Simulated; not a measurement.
These are PBE (plane waves to 420 eV, PAW) values and carry that method's errors.

Plane-averaged electrostatic potential energy along the normal, in eV from the Fermi level, for C on the 1x1 (101) (indexed on the two-atom tetragonal cell) surface of TiAl (cut with top plane Al + Ti), one in a 2x1 cell, started at the site 'top Al':

(z (Å), V (eV)): (5.20, 4.29); (5.49, 4.29); (5.78, 4.28); (6.07, 4.28); (6.36, 4.26); (6.64, 4.24); (6.93, 4.18); (7.22, 4.07); (7.51, 3.85); (7.80, 3.42); (8.09, 2.57); (8.38, 0.99); (8.67, -2.05); (8.96, -6.28); (9.24, -9.13); (9.53, -10.17); (9.82, -9.46); (10.11, -6.45); (10.40, -2.19); (10.69, -0.44); (10.98, -2.16); (11.27, -6.35); (11.56, -9.34); (11.84, -10.30); (12.13, -9.45); (12.42, -6.43); (12.71, -2.15); (13.00, -0.42); (13.29, -2.10); (13.58, -6.33); (13.87, -9.37); (14.16, -10.30); (14.44, -9.45); (14.73, -6.50); (15.02, -2.24); (15.31, -0.36); (15.60, -1.70); (15.89, -5.83); (16.18, -9.16); (16.47, -10.32); (16.76, -9.85); (17.04, -7.99); (17.33, -4.77); (17.62, -1.63); (17.91, 1.26); (18.20, 3.48); (18.49, 4.49); (18.78, 4.93); (19.07, 5.12); (19.36, 5.21); (19.64, 5.25); (19.93, 5.26); (20.22, 5.27); (20.51, 5.28); (20.80, 5.28); (21.09, 5.28); (21.38, 5.28); (21.67, 5.28); (21.96, 5.28)

Set-up: 17 atoms, 7.1 Å thick at the start under the adsorbate (thin: gaps and levels are the slab's own); mesh 5x6x1; 0.1 eV smearing; dipole correction on; 8 atoms held, the rest relaxed; symmetry of the start imposed; spin-polarised, no spin-orbit, no U, no dispersion correction. At the end it is bonded to Al + 2 Ti. In PBE it is, or lies within 0.03 eV of, the lowest of the starts that converged.

### Question
The surface cell has an area of 27.99 Å². What dipole along the normal does the step between the two vacuum levels imply?

### Answer
the top vacuum level lies 0.99 eV above the bottom one; p = −ε₀ A ΔV (ε₀ = 0.005526 e/(V·Å)) gives -0.15 e·Å a cell.
